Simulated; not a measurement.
**The (210) surface of zinc-blende HgTe in its 1x1 cell (cut with top plane Hg, bottom plane Te), relaxed from an ideal cut (the real face may reconstruct), with unlike faces, outermost plane spacing 0.74 Å in the ideal cut (in the relaxation Te ended outermost)**

The numbers are results of PBE (plane waves to 420 eV, PAW), not measurements.

Model: 16-atom slab, Hg8Te8, 11.2 Å thick at the start, 4x4x1 mesh, Fermi-Dirac 0.025 eV, dipole correction, all atoms relaxed; no symmetry held; no spin, no spin-orbit, no U.

| Item | Result |
|---|---|
| surface energy (mean of two unlike faces) | 0.27 J/m^2 |
| surface energy before relaxation (mean of two unlike faces) | 0.54 J/m² |
| gap of the slab on its k-mesh | 0.23 eV |
| highest filled level below the top vacuum level | 3.70 eV |
| energy released by relaxation | 1.68 eV |
| cost | around 50 core-minutes (rough) |
